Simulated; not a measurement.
For cubic perovskite CsCdF₃, PBEsol+SOC (PAW) gives:

- equilibrium lattice constant a = 4.461 Å
- bulk modulus = 62.5 GPa
- band gap = 3.22 eV

Q: What does B3LYP (VWN-RPA form) (plane waves, PAW) give for the same quantities?

A: 
- lattice constant a: 4.547 Å (grows by 1.9 %)
- bulk modulus: 56.3 GPa (falls by 9.9 %)
- band gap: 5.49 eV (grows by 2.27 eV)

Changes are worked out from the printed values.

Unless a cell is named, each level is at its own relaxed cell (PBEsol+SOC 17.76, B3LYP (VWN-RPA form) 18.80 Å³/atom).

Spin–orbit coupling is included only where a level's name says +SOC; with heavier elements it mostly lowers gaps and can invert bands. Density-functional gaps are differences of (generalised) Kohn–Sham levels.

Caveats: the relaxation could not lower the start's symmetry, so the cell can be a saddle point above a distorted one (PBEsol+SOC, B3LYP (VWN-RPA form)). The program's density-functional and Hartree–Fock values are scalar-relativistic unless marked +SOC, with PAW data made under PBE.
